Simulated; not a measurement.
Fe2As, pressure series

Take Fe2As (space group P4/nmm, No. 129; ferromagnetic) as the base.

Space group P4/nmm, origin choice 1 (No. 129); a = b = 3.5701 Å, c = 5.7653 Å, α = β = γ = 90.00°

```
atom  site  symmetry       x       y       z
----  ----  --------  ------  ------  ------
Fe      2c       4mm  0.5000  0.0000  0.3230
Fe      2a      -4m2  0.0000  0.0000  0.0000
As      2c       4mm  0.0000  0.5000  0.2686
```

Cell and atoms are relaxed at each pressure.

Method: PBEsol, PAW, 420 eV (no SOC).

Notes on the quantities. enthalpy: H = E + PV relative to the base's energy.

```
variant                enthalpy  shortest interatomic distance     density
----------------  -------------  -----------------------------  ----------
base                          –                        2.354 Å  8.43 g/cm³
pressure 0.3 GPa  +0.02 eV/atom                        2.351 Å  8.45 g/cm³
pressure 0.7 GPa  +0.05 eV/atom                        2.347 Å  8.48 g/cm³
pressure 1.5 GPa  +0.11 eV/atom                        2.337 Å  8.53 g/cm³
pressure 3 GPa    +0.23 eV/atom                        2.320 Å  8.62 g/cm³
pressure 5 GPa    +0.37 eV/atom                        2.300 Å  8.74 g/cm³
pressure 7.5 GPa  +0.56 eV/atom                        2.285 Å  8.85 g/cm³
```

Other magnetic orders, which the real material may have, were not ruled out. Load acts through the strain it causes; cell and atoms are relaxed under it. Whether these cells are dynamically stable was not tested. Competing high-pressure phases were not computed.
